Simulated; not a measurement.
Functionals compared on a constructed model of the (111) surface of silicon, Si trimer, 2x2 (bottom of the slab: 4 H on 4 bottom sites), in the program (plane waves, PAW). The structure was relaxed with PBE; the other rows are single points on it. Cutoff 420 eV (500 eV for r2SCAN).

Set-up: 39 atoms, 13.9 Å thick at the start with caps and adatoms (thin: gaps and levels are the slab's own); mesh 4x4x1; 0.025 eV smearing; dipole correction on; 8 atoms held, the rest relaxed; symmetry of the start imposed; no spin (no spin-polarised run to compare, though such a face may carry moments), no spin-orbit, no U. The slab shows no gap on its mesh. It is one candidate, not shown to be the stable structure of the face. These notes are the PBE run's.

```tsv
functional	work function of the top face (eV)	rough cost of the single point
PBE	4.91	–
r2SCAN	5.01	very roughly 120 core-seconds
```

The program is a code for electronic structure.
